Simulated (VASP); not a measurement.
**SnTe: energy against strain**

SnTe (rock salt, Fm-3m, 32.281 Å³/atom and stress up to 0.13 GPa in the relaxed cell, cube axes along x, y and z) under an equal strain ε along x and y, with z held. r2SCAN in VASP (plane waves, PAW), 480 eV, 8×8×8 Γ-centred mesh, Gaussian smearing 0.05 eV; ions are relaxed, or left where forces stay under 0.02 eV/Å, within the symmetry of each cell.

Here s stands for strain and y for E less E0.

```
strain (%)  E less E0 (meV/atom)
----------  --------------------
-3.00                          ?
-1.50                       7.20
-1.00                       3.42
-0.50                       1.02
0.00                        0.00
0.50                        0.32
1.00                        1.89
1.50                        4.62
```

Taking a parabola for y over the 7 complete rows: Least squares gives y = 0.016 - 0.8214·s + 2.6229·s². Residuals (row less fit): 0.050, -0.040, -0.062, -0.016, 0.059, 0.073, -0.065; standard error 0.073 (degrees of freedom: 4). Twice the quadratic coefficient over the volume, 2 × 2.6229 meV × 10⁴ × 0.1602 / 32.281 Å³, is the elastic constants 2(C11 + C12) = 260 ± 3 GPa (± standard error of the fit, which holds the terms cut off).

Problem. What does the fit predict for y at s = -3.00, and how far is the calculated value from it?

Solution. y = 0.016 - 0.8214 × (-3.0) + 2.6229 × (-3.0)² = 26.086 meV/atom. The calculation gives 27.23 meV/atom, 1.144 meV/atom above the prediction (4.2 % of the range of y in the table). The row lies outside the fitted rows, so this is an extrapolation. From the scatter of the fitted rows alone, a prediction at this place has a standard error of 0.279 meV/atom, so the miss is 4.1 times that.

A polynomial of degree 3 through the 12 other runs of the series gives 27.23 there, so most of the miss is curvature that the fit leaves out. This level leaves no gap over 0.05 eV at strain -1.50 %. Spin-orbit coupling is left out, which can shift these values for the heavy elements here. SnTe stands in this structure, which distorts at low temperature. Rows are the converged runs of the series near zero and its far end; series whose fitted rows scatter by over a few per cent of the range, as at a crossing or softening among them, aren't shown in this form, nor equations of state whose B0' disagrees with the runs' pressures. Most that stay on the fit to the last digits aren't either.
